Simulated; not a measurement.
**Mo, response to strain**

Take Mo in the bcc (W type) structure (space group Im-3m, No. 229; a = 3.1115 Å; relaxed with 0.1 eV smearing) as the base.

Strains are applied to the cell and any free atomic positions relax.

Level of theory: Kohn–Sham DFT with the LDA functional, run with PAW and 420 eV plane waves, scalar-relativistic without spin-orbit coupling.

Candidates:
(a) isotropic strain +2.00 %
(b) isotropic strain +0.50 %
(c) isotropic strain +1.50 %

Notes on the quantities. energy relative to the base: free energy F.

**Question.** Order them by energy relative to the base, highest first.

**Answer.** (a) isotropic strain +2.00 % (+46 meV/atom), (c) isotropic strain +1.50 % (+27 meV/atom), (b) isotropic strain +0.50 % (+3.0 meV/atom)

Stability against distortions was not tested. The final runs are not spin-polarised.
